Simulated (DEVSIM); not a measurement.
# CdTe n-i-p diode

System: CdTe n-i-p diode, at 400 K.

```csv
layer (left to right),material,thickness (μm),Nd (cm⁻³),Na (cm⁻³),τn (s),τp (s)
1,CdTe,1.40,5.8e17,-,5.4e-9,5.4e-9
2,CdTe,48.0,-,5.5e11,5.4e-9,5.4e-9
3,CdTe,1.10,-,5.1e17,5.4e-9,5.4e-9
```

Left contact: ohmic. Right contact: ohmic. Voltage is applied to the left contact. Recombination: SRH at mid-gap, radiative. Mobility is constant in doping.

This is a model device: material constants are rounded textbook-type values typed into the input, and sizes, dopings and lifetimes were drawn at random. Values at 300 K; Nc and Nv go as T^1.5, mobilities as T to minus their exponent, the gap by Varshni's rule with the affinity fixed.

```
parameter            CdTe
----------------  -------
gap (eV)              1.5
affinity (eV)        4.28
permittivity         10.2
Nc (cm⁻³)            8e17
Nv (cm⁻³)          1.8e19
μn (cm²/Vs)          1000
μp (cm²/Vs)            80
T exponent of μn      1.7
T exponent of μp      1.5
B (cm³/s)           1e-10
Varshni α (eV/K)  0.00031
Varshni β (K)         108
```

DEVSIM, 1D drift-diffusion, Boltzmann statistics, complete ionisation; no tunnelling, impact ionisation, image-force lowering or self-heating.

```json
{
 "potential_step_across_the_device_at_zero_bias": "1.307 V"
}
```

Dark reverse current:

```json
[
 {"V (V)": "0.40", "J (A/cm²)": "2.5e-5"},
 {"V (V)": "1.00", "J (A/cm²)": "4.1e-5"},
 {"V (V)": "2.00", "J (A/cm²)": "6.0e-5"},
 {"V (V)": "3.00", "J (A/cm²)": "7.3e-5"},
 {"V (V)": "4.00", "J (A/cm²)": "8.5e-5"},
 {"V (V)": "6.00", "J (A/cm²)": "0.00010"},
 {"V (V)": "8.00", "J (A/cm²)": "0.00011"},
 {"V (V)": "10.00", "J (A/cm²)": "0.00012"},
 {"V (V)": "13.00", "J (A/cm²)": "0.00014"},
 {"V (V)": "16.00", "J (A/cm²)": "0.00014"},
 {"V (V)": "20.00", "J (A/cm²)": "0.00015"}
]
```

Small-signal capacitance in reverse bias (quasi-static):

| V (V) | C (nF/cm²) |
|---|---|
| 0.4 | 0.243 |
| 1 | 0.212 |
| 2 | 0.200 |
| 3 | 0.196 |
| 4 | 0.194 |
| 6 | 0.192 |
| 8 | 0.191 |
| 10 | 0.191 |
| 13 | 0.190 |
| 16 | 0.190 |
| 20 | 0.189 |
